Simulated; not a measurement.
The structure below was relaxed with DFT with PBEsol, PAW potentials and a 420 eV plane-wave cutoff, no SOC, earlier PAW set.

```
TiAl3
1.0
    3.94832     0.00000     0.00000
    0.00000     3.94832     0.00000
    0.00000     0.00000     3.94832
Al Ti
3 1
Cartesian
  0.00000   1.97416   1.97416
  1.97416   1.97416   0.00000
  1.97416   0.00000   1.97416
  0.00000   0.00000   0.00000
```

Question: Find the space group and the Wyckoff positions.

Answer: Space group Pm-3m (No. 221); a = 3.9483 Å, b = 3.9483 Å, c = 3.9483 Å, α = 90.00°, β = 90.00°, γ = 90.00°

| atom | site | symmetry | x | y | z |
|---|---|---|---|---|---|
| Al | 3c | 4/mm.m | 0.0000 | 0.5000 | 0.5000 |
| Ti | 1a | m-3m | 0.0000 | 0.0000 | 0.0000 |

Question: Describe the coordination.

Answer: The crystal has 4 atoms in its conventional cell. Cell: a = 3.9483 Å, b = 3.9483 Å, c = 3.9483 Å, α = 90.00°, β = 90.00°, γ = 90.00°. Al sees 8 Al at 2.792 Å and 4 Ti at 2.792 Å (cuboctahedral). Ti sees 12 Al at 2.792 Å and 6 Ti at 3.948 Å. (Neighbours: up to the widest gap in distance over summed covalent radii, below 1.35, at either atom.)

No phonon test of stability was made. All final runs are without spin polarisation. The cell was made from ScAl3 by this change: Sc → Ti; the result is a model cell, its experimental status unchecked. TiAl3 has a high density of states at the Fermi level and may be magnetic at this level.
